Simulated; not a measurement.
Starting structure for a constructed model of the (100) surface of fcc Al, a pseudomorphic layer of Pd in the host's stacking (bottom of the slab: a bare face, its two planes held).

```xyz
7
Lattice="2.8581 0.0000 0.0000 0.0000 2.8581 0.0000 0.0000 0.0000 28.0000" Properties=species:S:1:pos:R:3 pbc="T T T"
Al     1.4290     1.4290     8.0373
Al     0.0000     0.0000    10.0583
Al     1.4290     1.4290    12.0793
Al     0.0000     0.0000    14.1003
Al     1.4290     1.4290    16.1212
Al     0.0000     0.0000    18.1422
Pd     1.4290     1.4290    19.9627
```

Level of theory: PBE (plane waves to 420 eV, PAW).

Slab: 7 atoms, 11.9 Å thick at the start; k 13x13x1, smearing 0.1 eV, dipole-corrected; 2 atoms held, the rest relaxed; held to the start's symmetry, so lower structures may exist; no spin, no spin-orbit, no U. Held atoms (counted from 1): 1, 2.

Problem. Which atoms move most when this structure relaxes, how far, and what energy is gained?

Solution. the energy falls by 0.21 eV. It is one candidate, not shown to be the stable structure of the face. Moves over a fifth of the largest (Å, atoms counted from 1):

```csv
atom,Δx,Δy,Δz
Pd7,0.00,0.00,-0.26
```

Path of the relaxation:

| step | E − E_final (eV) | largest force component (eV/Å) |
|---|---|---|
| 1 | 0.214 | 1.300 |
| 2 | 0.002 | 0.074 |
| 3 | 0.000 | 0.006 |
